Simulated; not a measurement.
The starting structures come from a database of crystals and need not be the phases stable at ambient conditions.

By LDA and PBEsol, the system below comes out a metal.

Consider the following.

```xyz
4
Lattice="4.0878 0.0000 0.0000 0.0000 4.0878 0.0000 0.0000 0.0000 4.0878" Properties=species:S:1:pos:R:3 pbc="T T T"
Sc     0.0000     0.0000     0.0000
Al     2.0439     0.0000     2.0439
Al     0.0000     2.0439     2.0439
Al     2.0439     2.0439     0.0000
```

Space group of this cell: Pm-3m, Cu3Au type. The cell is taken as given; by PBEsol its mean pressure is -1.1 GPa.

The current runs along the normal of the first two printed vectors, the (001) plane. All runs by the program, plane waves and PAW, without spin-orbit coupling; the base is PBEsol.

| run | mean pressure (GPa) | G/A, both spins (10¹⁵ S/m²) |
|---|---|---|
| base | -1.1 | 0.58 |
| all lengths scaled by 0.98 | 4.9 | 0.59 |
| all lengths scaled by 1.02 | -5.6 | 0.58 |
| lda in place of pbesol | -3.6 | 0.58 |
| lengths across the current scaled by 0.98, ions clamped | 2.8 | 0.58 |
| lengths across the current scaled by 1.02, ions clamped | -4.2 | [?] |
| lengths along the current scaled by 0.97, ions clamped | 1.8 | [?] |
| lengths along the current scaled by 1.03, ions clamped | -3.4 | 0.56 |

Question: What belongs in the gaps?

Answer: 
- lengths across the current scaled by 1.02, ions clamped, G/A, both spins (10¹⁵ S/m²): 0.60
- lengths along the current scaled by 0.97, ions clamped, G/A, both spins (10¹⁵ S/m²): 0.62
